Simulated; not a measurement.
# Input and output of a self-consistent single point for LaF₃ (P1, 8 atoms in the cell) (unnamed code)

Level of theory: PBEsol, PAW files made with PBE (plane waves; the unnamed code).

The input file:

Unnamed-code input:
```yaml
crystal:
  lattice:
    - [4.149860, 0.000000, 0.000000]
    - [-2.074930, 3.593884, 0.000000]
    - [0.000000, 0.000000, 7.326500]
  atoms:
    - { symbol: La, position: [0.675022, 0.338672, 0.748979] }
    - { symbol: La, position: [0.325559, 0.660494, 0.252738] }
    - { symbol: F, position: [0.339478, 0.665885, 0.921609] }
    - { symbol: F, position: [0.668919, 0.343833, 0.081727] }
    - { symbol: F, position: [0.664010, 0.340684, 0.419232] }
    - { symbol: F, position: [0.334835, 0.663891, 0.576774] }
    - { symbol: F, position: [-0.000386, 0.000519, 0.248823] }
    - { symbol: F, position: [-0.007436, -0.013978, 0.750118] }
basis:
  ecutwfc: 420.0 eV
kpoints:
  mp_grid: { grid: [4, 4, 2] }
hamiltonian:
  xc: pbesol
  pseudopotentials: { paw: { folder: ./paw }, kind: paw }
scf:
  occupations: { method: fermi_dirac, width: 0.05 eV }
output:
  forces: true
  eigenvalues: true
  stress: true
```

Log, with long lists cut:

```
Pseudopotentials: kind: paw
Pseudopotential: La, paw, valence charge 11
Pseudopotential: F, paw, valence charge 7
Crystal: 8 atoms, lattice volume = 109.268 Å³
Basis set: ecut = 420 eV, 2083 PW (Γ), exchange–correlation on 60×60×100 points (8 copies of the dense FFT grid, shifted against one another)
Bands: 40, of which v1, the nominal top of the filled ones, is band 32 counted from 1 (31 counted from 0)
Symmetry: 1 space group operations
Space group: P1 (ITA 1), of the structure as read, at distance tolerance 4.8e-5 Å
k-points: 20 of 32 (time reversal used)
PAW frozen core: La, regenerated for the run's functional, and the local potential with it
PAW frozen core: F, regenerated for the run's functional, and the local potential with it
Initial density: superposition of atomic densities (chi_scale 0.1, normalization cell, long waves kept (reshape's long-wave potential 0.02 eV rms))
Initial wavefunctions: pseudopotential atomic-orbital guess
Eigensolver: davidson
Functional: x = pbesol(κ = 0.804, μ = 0.12345679012345678), c = pbesol(β = 0.046)
SCF iter   1: F=—  HF=-17146.737413 eV  |F-HF|=—  |Δ(HF+E_count)|=         —  Δρ=1.56e-1  dr2=2.84e1  ethr=3.10e-3  ⟨swp⟩=5.1  Hψ=2859  notcnv=0
all-band conjugate gradients solve this SCF's bands
preconditioner: auto → Resta (q_TF=auto, 2.496 Å⁻¹)
SCF iter   2: F=—  HF=-17142.675338 eV  |F-HF|=—  |Δ(HF+E_count)|=    4.06e0  Δρ=3.42e-2  dr2=2.14e0  ethr=3.10e-3  ⟨swp⟩=3.0  Hψ=2202  notcnv=0
SCF iter   3: F=—  HF=-17142.257461 eV  |F-HF|=—  |Δ(HF+E_count)|=   4.18e-1  Δρ=1.88e-2  dr2=8.59e-1  ethr=3.10e-3  ⟨swp⟩=2.8  Hψ=1078  notcnv=0
SCF iter   4: F=—  HF=-17141.989444 eV  |F-HF|=—  |Δ(HF+E_count)|=   2.68e-1  Δρ=8.63e-3  dr2=1.05e-1  ethr=1.34e-3  ⟨swp⟩=4.2  Hψ=1848  notcnv=0
SCF iter   5: F=—  HF=-17141.971458 eV  |F-HF|=—  |Δ(HF+E_count)|=   1.80e-2  Δρ=3.99e-3  dr2=1.76e-2  ethr=1.64e-4  ⟨swp⟩=4.5  Hψ=1725  notcnv=0  defer=2
SCF iter   6: F=—  HF=-17141.972462 eV  |F-HF|=—  |Δ(HF+E_count)|=   1.00e-3  Δρ=1.12e-3  dr2=1.18e-3  ethr=2.75e-5  ⟨swp⟩=6.8  Hψ=2196  notcnv=0  defer=7
SCF iter   7: F=—  HF=-17141.973653 eV  |F-HF|=—  |Δ(HF+E_count)|=   1.19e-3  Δρ=6.48e-4  dr2=3.44e-4  ethr=1.84e-6  ⟨swp⟩=2.8  Hψ=1659  notcnv=0  defer=4
SCF iter   8: F=—  HF=-17141.973693 eV  |F-HF|=—  |Δ(HF+E_count)|=   3.97e-5  Δρ=3.08e-4  dr2=8.88e-5  ethr=5.37e-7  ⟨swp⟩=2.1  Hψ=1448  notcnv=0  defer=2
SCF iter   9: F=—  HF=-17141.973935 eV  |F-HF|=—  |Δ(HF+E_count)|=   2.42e-4  Δρ=6.64e-5  dr2=5.55e-6  ethr=1.39e-7  ⟨swp⟩=2.0  Hψ=1380  notcnv=0  defer=2
SCF iter  10: F=—  HF=-17141.973934 eV  |F-HF|=—  |Δ(HF+E_count)|=   8.94e-7  Δρ=2.44e-5  dr2=4.04e-7  ethr=8.67e-9  ⟨swp⟩=2.0  Hψ=1438  notcnv=0  defer=2
SCF iter  11: F=-17141.973934 eV  HF=-17141.973934 eV  |F-HF|=4.20e-8  |Δ(HF+E_count)|=   4.83e-8  Δρ=1.09e-5  dr2=8.25e-8  ethr=1.56e-10  ⟨swp⟩=12.3  Hψ=4621  notcnv=0
SCF 1 converged in 11 iterations: F = -17141.973934 eV  dr2 = 8.25e-8
SCF converged after 11 iterations
Free energy (F): -17141.973934 eV
Harris-Foulkes:  -17141.973934 eV  (|F-HF|=4.20e-8)
Internal energy: -17141.973934 eV  (E = F + TS)
E sigma→0 (E₀):  -17141.973934 eV
Fermi energy:    8.998762 eV
--- Per-component energies (eV) ---
  E_band       = -171.913288
  E_kinetic    = 1555.083623
  E_local      = -3755.926222  (includes V_loc(G=0)·N_el)
  E_nonlocal   = 701.682914
  E_hartree    = 1395.818946
  E_xc         = -741.096259
  E_vxc        = -879.645048  (∫ρ·V_xc dr)
  E_paw        = -11845.793477  (= ΣΔE_a)
  E_vpaw       = -584.748951  (= ΣTr[D̂ρ^β])
  E_aug_tail   = 0.004179  (compensation charges beyond the density's cutoff)
  E_ewald      = -4452.340367
  E_core_change = 0.592728  (= ΣΔE_core)
  E_smearing   = -0.000000  (= −TS)
  E_closure    = -0.000000  (closes the sum)
  Σ components = -17141.973934   (vs F -17141.973934, Δ=0.00e0)
--- Forces (eV/Å), atoms counted from 1 ---
  atom   1  La    -0.11394211    -0.30506434     0.28468818
  atom   2  La     0.08698752     0.09844702    -0.37366788
  atom   3  F     -0.11795266    -0.02362772    -0.14784674
  atom   4  F      0.09129929    -0.11361136    -0.17808622
  atom   5  F      0.10720745    -0.09890965     0.16856889
  atom   6  F     -0.09407008    -0.01563785     0.23677795
  atom   7  F     -0.11148739    -0.00830024     0.06215305
  atom   8  F      0.15196353     0.46671813    -0.05259066
  max |Σ_I F_I| component: 1.40e-5 eV/Å
--- Stress (GPa, compression-positive) ---
       -2.035383      -0.343908       0.009426
       -0.343908      -0.985697      -0.016700
        0.009426      -0.016700      -1.701210
  P = ⅓ Tr σ = -1.5741 GPa (-15.741 kbar)
  The stress holds the Pulay correction. Without it, at fixed plane waves, as pw.x and ABINIT print it: P = -1.9896 GPa
--- Band table (eV; the first three rows and the last of 20) ---
  k-point 0: bands = ["-22.8166", "-22.6287", "-14.4617", "-14.3058", "-14.1538", "-13.7821", "-13.4867", "-13.2008", "-6.3752", "-6.2848", "-6.2781", "-6.1701", "-6.1247", "-5.6290", "2.6374", "2.6963", "2.8558", "2.9168", "3.0286", "3.8760", [...]
  k-point 1: bands = ["-22.8035", "-22.6429", "-14.4724", "-14.3252", "-14.0797", "-13.8598", "-13.4238", "-13.2208", "-6.3690", "-6.2699", "-6.1799", "-6.1393", "-6.0664", "-5.9205", "2.6420", "2.7328", "2.7818", "2.8011", "3.8426", "4.0083", [...]
  k-point 2: bands = ["-22.7457", "-22.5700", "-14.6901", "-14.5138", "-14.0629", "-13.7793", "-13.6052", "-13.2918", "-6.4184", "-6.2464", "-6.2389", "-6.0792", "-5.9058", "-5.7337", "2.6149", "3.1728", "3.2161", "3.4291", "3.5415", "3.7160", [...]
  k-point 19: bands = ["-22.6761", "-22.5120", "-14.8589", "-14.7215", "-14.0071", "-13.8968", "-13.5193", "-13.4133", "-6.5513", "-6.3887", "-6.2541", "-6.1926", "-5.6271", "-5.5195", "3.1627", "3.2431", "3.6552", "3.6750", "3.8924", "4.0286", [...]
```

The run converged in 11 iterations.

The starting cell comes from a database of computed structures (which also holds hypothetical and non-ambient phases and stackings), without a prior relaxation at this level. Its atoms were displaced at random from the sites of space group no. 194. The unnamed code's pressure includes its estimate of the finite-basis (Pulay) stress.
